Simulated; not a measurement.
The parent structure is CdF2 in the fluorite structure (space group Fm-3m, No. 225; a = 5.384 Å). Axes: x, y, z lie along the cube axes.

Method: DFT with PBEsol, PAW potentials and a 420 eV plane-wave cutoff, without spin-orbit coupling.

The change: every lattice vector is shortened by 1.50 %, atoms relaxed at fixed cell.

Q: Predict the stress tensor and what it implies for the stiffness.

A: Stress of the strained cell less that of the base (GPa, compression positive):
```
   5.47    0.00    0.00
   0.00    5.47    0.00
   0.00    0.00    5.47
```

Then B = −ΔP/(ΔV/V₀) with ΔV/V₀ = -0.0443 gives secant stiffness values (nonlinear terms included at this strain): B ≈ 124 GPa.

As a check, the harmonic strain energy −½ V₀ Δσ:ε is 10.0 meV/atom; the computed energy rise is 9.4 meV/atom.

No phonon test of stability was made.
